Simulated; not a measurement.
Starting geometry of a relaxation of a model of amorphous Al30O48H6, as a machine-learned potential (CHGNet) left it. It is a model cell: composition and starting density were chosen by hand, and all elements were melted together.

```yaml
crystal:
  lattice:
    - [9.48433, 0.00000, 0.00000]
    - [0.00000, 9.48433, 0.00000]
    - [0.00000, 0.00000, 9.48433]
  atoms:
    - { symbol: Al, position: [0.47491, 0.86637, 0.70763] }
    - { symbol: Al, position: [0.78054, 0.57640, 0.94178] }
    - { symbol: Al, position: [0.90547, 0.95029, 0.72755] }
    - { symbol: Al, position: [0.70330, 0.91239, 0.44914] }
    - { symbol: Al, position: [0.36660, 0.36444, 0.21041] }
    - { symbol: Al, position: [0.05330, 0.38749, 0.93028] }
    - { symbol: Al, position: [0.20770, 0.81583, 0.57180] }
    - { symbol: Al, position: [0.60326, 0.41021, 0.45552] }
    - { symbol: Al, position: [0.75186, 0.67141, 0.64076] }
    - { symbol: Al, position: [0.16002, 0.86475, 0.87886] }
    - { symbol: Al, position: [0.85958, 0.84778, 0.06092] }
    - { symbol: Al, position: [0.40392, 0.95365, 0.40715] }
    - { symbol: Al, position: [0.02573, 0.62492, 0.68696] }
    - { symbol: Al, position: [0.24868, 0.10062, 0.13413] }
    - { symbol: Al, position: [0.52664, 0.51687, 0.72726] }
    - { symbol: Al, position: [0.24724, 0.43034, 0.67358] }
    - { symbol: Al, position: [0.91427, 0.09994, 0.24668] }
    - { symbol: Al, position: [0.36023, 0.59203, 0.44954] }
    - { symbol: Al, position: [0.79969, 0.14624, 0.96822] }
    - { symbol: Al, position: [0.55060, 0.34607, 0.97622] }
    - { symbol: Al, position: [0.16699, 0.15714, 0.60313] }
    - { symbol: Al, position: [0.06218, 0.58929, 0.11825] }
    - { symbol: Al, position: [0.95358, 0.68621, 0.37935] }
    - { symbol: Al, position: [0.33284, 0.58349, 0.98958] }
    - { symbol: Al, position: [0.11695, 0.37374, 0.35062] }
    - { symbol: Al, position: [0.60861, 0.13427, 0.69982] }
    - { symbol: Al, position: [0.36832, 0.14585, 0.86952] }
    - { symbol: Al, position: [0.67546, 0.62692, 0.26176] }
    - { symbol: Al, position: [0.86401, 0.18635, 0.50699] }
    - { symbol: Al, position: [0.14215, 0.85914, 0.22898] }
    - { symbol: O, position: [0.91227, 0.61529, 0.54316] }
    - { symbol: O, position: [0.51668, 0.27091, 0.80186] }
    - { symbol: O, position: [0.69614, 0.26551, 0.05378] }
    - { symbol: O, position: [0.94771, 0.26067, 0.34674] }
    - { symbol: O, position: [0.63378, 0.49155, 0.88519] }
    - { symbol: O, position: [0.35469, 0.52214, 0.81609] }
    - { symbol: O, position: [0.19856, 0.61123, 0.58558] }
    - { symbol: O, position: [0.96164, 0.90774, 0.91454] }
    - { symbol: O, position: [0.57076, 0.94548, 0.30925] }
    - { symbol: O, position: [0.67382, 0.50535, 0.60212] }
    - { symbol: O, position: [0.72403, 0.70273, 0.07923] }
    - { symbol: O, position: [0.24479, 0.23514, 0.75597] }
    - { symbol: O, position: [0.45737, 0.47432, 0.08673] }
    - { symbol: O, position: [0.79973, 0.01805, 0.11246] }
    - { symbol: O, position: [0.52868, 0.58377, 0.35937] }
    - { symbol: O, position: [0.39673, 0.21049, 0.04995] }
    - { symbol: O, position: [0.82972, 0.03680, 0.39737] }
    - { symbol: O, position: [0.57259, 0.71157, 0.71799] }
    - { symbol: O, position: [0.01774, 0.52857, 0.29138] }
    - { symbol: O, position: [0.49504, 0.01697, 0.81524] }
    - { symbol: O, position: [0.51082, 0.29086, 0.32173] }
    - { symbol: O, position: [0.76884, 0.08032, 0.79748] }
    - { symbol: O, position: [0.21783, 0.24900, 0.24319] }
    - { symbol: O, position: [0.07332, 0.46014, 0.76514] }
    - { symbol: O, position: [0.42065, 0.44887, 0.57055] }
    - { symbol: O, position: [0.98595, 0.10489, 0.62971] }
    - { symbol: O, position: [0.18802, 0.72941, 0.02764] }
    - { symbol: O, position: [0.92648, 0.49637, 0.01983] }
    - { symbol: O, position: [0.74056, 0.45674, 0.30960] }
    - { symbol: O, position: [0.69164, 0.23835, 0.55519] }
    - { symbol: O, position: [0.78552, 0.86092, 0.61354] }
    - { symbol: O, position: [0.77216, 0.75522, 0.35600] }
    - { symbol: O, position: [0.54751, 0.98212, 0.55964] }
    - { symbol: O, position: [0.27383, 0.49215, 0.31761] }
    - { symbol: O, position: [0.22434, 0.03145, 0.95267] }
    - { symbol: O, position: [0.98501, 0.21337, 0.95785] }
    - { symbol: O, position: [0.18537, 0.46262, 0.04200] }
    - { symbol: O, position: [0.29793, 0.83320, 0.75003] }
    - { symbol: O, position: [0.31489, 0.94298, 0.22936] }
    - { symbol: O, position: [0.86065, 0.65806, 0.79919] }
    - { symbol: O, position: [0.25692, 0.01742, 0.51910] }
    - { symbol: O, position: [0.07008, 0.02604, 0.18567] }
    - { symbol: O, position: [0.45024, 0.75295, 0.02148] }
    - { symbol: O, position: [0.05758, 0.82431, 0.69725] }
    - { symbol: O, position: [0.97940, 0.75958, 0.17513] }
    - { symbol: O, position: [0.10071, 0.80522, 0.40356] }
    - { symbol: O, position: [0.37444, 0.78073, 0.47812] }
    - { symbol: O, position: [0.15603, 0.32605, 0.52655] }
    - { symbol: H, position: [0.59512, 0.98707, 0.21911] }
    - { symbol: H, position: [0.05819, 0.13814, 0.94575] }
    - { symbol: H, position: [0.41335, 0.82277, 0.09005] }
    - { symbol: H, position: [0.55376, 0.74033, 0.03509] }
    - { symbol: H, position: [0.83449, 0.41318, 0.30425] }
    - { symbol: H, position: [0.58540, 0.26472, 0.25407] }
```

Level of theory: PBE, scalar-relativistic without spin-orbit coupling (plane waves to 420 eV, PAW). Sampling: the zone centre alone; Fermi-Dirac width 0.02 eV; no spin polarisation. The cell may change its volume and shape.

Neighbours within Al-Al 2.66 Å, Al-O 2.38 Å, Al-H 1.82 Å, O-O 1.58 Å, O-H 1.22 Å, H-H 0.90 Å count as bonded. Two cations that share two anions don't count as bonded, nor two that share one unless they lie closer than Al-Al 2.59 Å.

Q: What does the relaxation do?

A: The energy falls by 15 meV/atom in 19 steps, and the largest force component goes from 0.40 to 0.017 eV/Å. The calculation finished and met its thresholds. The volume changes by +4.6 %, to 892.5 Å³ (the energy change holds a step of up to some meV/atom where a fresh plane-wave basis is taken at the new cell). Stress components of up to 0.0 GPa stay. Mean coordination at one set of cut-offs (metal atoms count anions alone where O, N, F or Cl are present): Al 4.80 to 4.73, O 3.12 to 3.08, H 1.00 to 1.00.

Q: Which 6 atoms move most, and how (Å, apart from the cell's own change and a common shift)?

A: 
```csv
atom,dx,dy,dz
O57,-0.12,-0.23,-0.42
O63,-0.11,-0.30,-0.27
Al30,-0.07,0.27,0.31
Al26,0.22,0.19,0.20
Al5,0.13,0.10,0.28
O77,-0.21,-0.06,-0.25
```
